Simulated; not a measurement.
**BaF2: response to strain**

Consider BaF2 in the fluorite structure (space group Fm-3m, No. 225; a = 6.2464 Å). Axes: x, y, z lie along the cube axes.

Strains are applied to the cell and any free atomic positions relax; under biaxial strain the out-of-plane vector relaxes too; under stress the whole cell relaxes.

Levels (PAW): PBE (420 eV, no spin-orbit coupling); PBEsol (420 eV, spin-orbit coupling left out).

The base cell above is that of PBE; each level relaxes its own structures.

Notes on the quantities. energy relative to the base: free energy F.

| case | energy relative to the base, PBE | energy relative to the base, PBEsol |
|---|---|---|
| biaxial strain −4.02 %, plane normal [001], relaxed out of plane | +20 meV/atom | +20 meV/atom |
| biaxial strain −2.59 %, plane normal [001], relaxed out of plane | +8.1 meV/atom | +8.1 meV/atom |
| biaxial strain −1.43 %, plane normal [001], relaxed out of plane | +2.5 meV/atom | +2.4 meV/atom |
| biaxial strain −1.16 %, plane normal [001], relaxed out of plane | +1.6 meV/atom | +1.6 meV/atom |
| biaxial strain −4.44 %, plane normal [110], relaxed out of plane | +25 meV/atom | +26 meV/atom |
| isotropic strain −2.75 % | +26 meV/atom | +28 meV/atom |
| isotropic strain +0.85 % | +2.2 meV/atom | +2.3 meV/atom |
| isotropic strain +2.24 % | +14 meV/atom | +15 meV/atom |
| strain tensor (xx, yy, zz, yz, xz, xy) = (−0.99, +0.87, −0.57, −0.22, +0.04, +0.37) % | +0.9 meV/atom | +0.9 meV/atom |
| tensor shear ε_xz = −2.89 % | +5.0 meV/atom | +5.2 meV/atom |
| uniaxial stress, 8 GPa tension along z | +55 meV/atom | +49 meV/atom |
| uniaxial stress, 3 GPa compression along x | +8.9 meV/atom | +8.2 meV/atom |

The two levels differ by at most about 5.7 meV/atom. They put the cases in the same order.

Beyond what the load breaks, stability against distortions was not tested.
